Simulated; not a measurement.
PbS: pressure series

Consider PbS in the rock salt structure (space group Fm-3m, No. 225; a = 5.903 Å).

Cell and atoms are relaxed at each pressure.

All numbers come from PBEsol/PAW, no spin-orbit coupling.

| change | lattice parameter a | band gap |
|---|---|---|
| base | 5.903 Å | 0.19 eV |
| pressure −2 GPa | … | 0.33 eV |
| pressure 0.3 GPa | … | 0.17 eV |
| pressure 0.7 GPa | … | 0.15 eV |
| pressure 1.5 GPa | 5.856 Å | 0.10 eV |
| pressure 3 GPa | 5.813 Å | zero |
| pressure 10 GPa | … | zero |

Question: What belongs in the blanks?

Answer: 
- pressure −2 GPa, lattice parameter a: 5.975 Å
- pressure 0.3 GPa, lattice parameter a: 5.893 Å
- pressure 0.7 GPa, lattice parameter a: 5.880 Å
- pressure 10 GPa, lattice parameter a: 5.656 Å

Spin-orbit coupling, missing from the scalar runs, can matter with Pb. Load acts through the strain it causes; cell and atoms are relaxed under it. Stability against distortions was not tested. Competing high-pressure phases were not computed. The base started in P3_121 and relaxed to Fm-3m at this level. All final runs are without spin polarisation. Gaps under 0.05 eV, about the width of the smearing, are given as zero. The zero or small gap of PbS can change with the level of theory.
